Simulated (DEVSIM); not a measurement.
Device: TiN/SiON/n-InP capacitor, at 300 K.

```
layer (left to right)  material  thickness (nm)  Nd (cm⁻³)
---------------------  --------  --------------  ---------
1                          SiON            12.0          -
2                           InP            2400       7e16
```

Metal gate on the left, work function 4.7 eV. Fixed charge at the semiconductor interface 0 cm⁻² (in units of +e); no interface traps.

The device is made up for the run: typed textbook-type constants, with dimensions and the other settings drawn at random. Values at 300 K; Nc and Nv go as T^1.5, mobilities as T to minus their exponent, the gap by Varshni's rule with the affinity fixed.

| parameter | SiON | InP |
|---|---|---|
| gap (eV) | 7 | 1.344 |
| affinity (eV) | 1.4 | 4.38 |
| permittivity | 5.5 | 12.5 |
| Nc (cm⁻³) | - | 5.7e17 |
| Nv (cm⁻³) | - | 1.1e19 |
| Varshni α (eV/K) | - | 0.000363 |
| Varshni β (K) | - | 162 |

DEVSIM, 1D Poisson equation in equilibrium, Boltzmann statistics, complete ionisation; no quantum confinement or tunnelling. Metal contacts follow the ideal Schottky-Mott rule: no Fermi-level pinning, no interface dipoles.

The temperature was swept, all else fixed.

```csv
temperature (K),threshold voltage (band bending 2φF) (V),minimum of the low-frequency capacitance (μF/cm²),flat-band voltage (V)
250,-1.36,0.0645,0.28
300,-1.31,0.0664,0.27
350,-1.25,0.0685,0.25
400,[?],[?],0.23
450,-1.14,0.0750,0.22
500,-1.08,0.0779,0.20
```

**Question.** Complete the blanks.

**Answer.** 
- 400, threshold voltage (band bending 2φF) (V): -1.20
- 400, minimum of the low-frequency capacitance (μF/cm²): 0.0715
